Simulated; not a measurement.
Starting structure for a constructed model of the (111)A surface of zinc-blende BP, B-terminated, 2x2 O adatom at H3 (bottom of the slab: 3 H on 4 bottom sites).

```xyz
44
Lattice="6.4324 0.0000 0.0000 -3.2162 5.5706 0.0000 0.0000 0.0000 29.5000" Properties=species:S:1:pos:R:3 pbc="T T T"
P      0.0000     0.0000     9.4425
P      3.2162     0.0000     9.4425
P     -1.6081     2.7853     9.4425
P      1.6081     2.7853     9.4425
B      1.6081     0.9284    10.0990
B      4.8243     0.9284    10.0990
B      0.0000     3.7138    10.0990
B      3.2162     3.7138    10.0990
P      1.6081     0.9284    12.0685
P      4.8243     0.9284    12.0685
P      0.0000     3.7138    12.0685
P      3.2162     3.7138    12.0685
B      0.0000     1.8569    12.7250
B      3.2162     1.8569    12.7250
B     -1.6081     4.6422    12.7250
B      1.6081     4.6422    12.7250
P      0.0000     1.8569    14.6945
P      3.2162     1.8569    14.6945
P     -1.6081     4.6422    14.6945
P      1.6081     4.6422    14.6945
B      0.0000     0.0000    15.3510
B      3.2162     0.0000    15.3510
B     -1.6081     2.7853    15.3510
B      1.6081     2.7853    15.3510
P      0.0000     0.0000    17.3206
P      3.2162     0.0000    17.3206
P     -1.6081     2.7853    17.3206
P      1.6081     2.7853    17.3206
B      1.6081     0.9284    17.9771
B      4.8243     0.9284    17.9771
B      0.0000     3.7138    17.9771
B      3.2162     3.7138    17.9771
P      1.6081     0.9284    19.9466
P      4.8243     0.9284    19.9466
P      0.0000     3.7138    19.9466
P      3.2162     3.7138    19.9466
B      0.0000     1.8569    20.6031
B      3.2162     1.8569    20.6031
B     -1.6081     4.6422    20.6031
B      1.6081     4.6422    20.6031
H      0.0000     0.0000     8.0025
H      3.2162     0.0000     8.0025
H     -1.6081     2.7853     8.0025
O     -1.6081     2.7853    21.4975
```

These are PBE (plane waves to 420 eV, PAW) values and carry that method's errors.

Slab: 44 atoms, 13.5 Å thick at the start with caps and adatoms (thin: gaps and levels are the slab's own); k 4x4x1, smearing 0.025 eV, dipole-corrected; 8 atoms held, the rest relaxed; held to the start's symmetry, so lower structures may exist; spin-polarised, no spin-orbit, no U. Held atoms (counted from 1): 9, 10, 11, 12, 13, 14, 15, 16.

Question: Which atoms move most when this structure relaxes, how far, and what energy is gained?

Answer: the energy falls by 4.12 eV; 1 B–O bonds formed. The run ends with a moment of 1.0 μB a cell, a value that depends on the mesh. It is one candidate, not shown to be the stable structure of the face. Moves over a fifth of the largest (Å, atoms counted from 1):

```json
[
 {"atom": "O44", "Δx": "0.00", "Δy": "1.85", "Δz": "0.71"}
]
```

Path of the relaxation:

```json
[
 {"step": "1", "E − E_final (eV)": "4.116"},
 {"step": "4", "E − E_final (eV)": "1.538"},
 {"step": "8", "E − E_final (eV)": "1.435"},
 {"step": "11", "E − E_final (eV)": "1.410"},
 {"step": "16", "E − E_final (eV)": "1.126"},
 {"step": "19", "E − E_final (eV)": "0.685"},
 {"step": "23", "E − E_final (eV)": "0.067"},
 {"step": "26", "E − E_final (eV)": "0.000"}
]
```
